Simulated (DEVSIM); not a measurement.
System: Mo/Ta2O5/p-InP capacitor, at 250 K.

```tsv
layer (left to right)	material	thickness (nm)	Na (cm⁻³)
1	Ta2O5	19.0	-
2	InP	3900	2.6e16
```

Metal gate on the left, work function 4.6 eV. Fixed charge at the semiconductor interface -1.9e11 cm⁻² (in units of +e); no interface traps.

The device is made up for the run: typed textbook-type constants, with dimensions and the other settings drawn at random. Values at 300 K; Nc and Nv go as T^1.5, mobilities as T to minus their exponent, the gap by Varshni's rule with the affinity fixed.

```
parameter         Ta2O5       InP
----------------  -----  --------
gap (eV)            4.4     1.344
affinity (eV)       3.3      4.38
permittivity         24      12.5
Nc (cm⁻³)             -    5.7e17
Nv (cm⁻³)             -    1.1e19
Varshni α (eV/K)      -  0.000363
Varshni β (K)         -       162
```

DEVSIM, 1D Poisson equation in equilibrium, Boltzmann statistics, complete ionisation; no quantum confinement or tunnelling. Metal contacts follow the ideal Schottky-Mott rule: no Fermi-level pinning, no interface dipoles.

The temperature was swept, all else fixed.

| temperature (K) | minimum of the low-frequency capacitance (μF/cm²) | threshold voltage (band bending 2φF) (V) | flat-band voltage (V) |
|---|---|---|---|
| 250 | 0.0457 | 0.28 | -0.99 |
| 300 | 0.0477 | 0.26 | -0.94 |
| 350 | 0.0496 | 0.24 | -0.89 |
| 400 | 0.0527 | 0.21 | -0.84 |
| 450 | 0.0559 | 0.18 | -0.79 |
| 500 | 0.0592 | 0.16 | -0.74 |

From the first row to the last the minimum of the low-frequency capacitance goes from 0.0457 to 0.0592. From the first row to the last the threshold voltage (band bending 2φF) goes from 0.28 to 0.16.
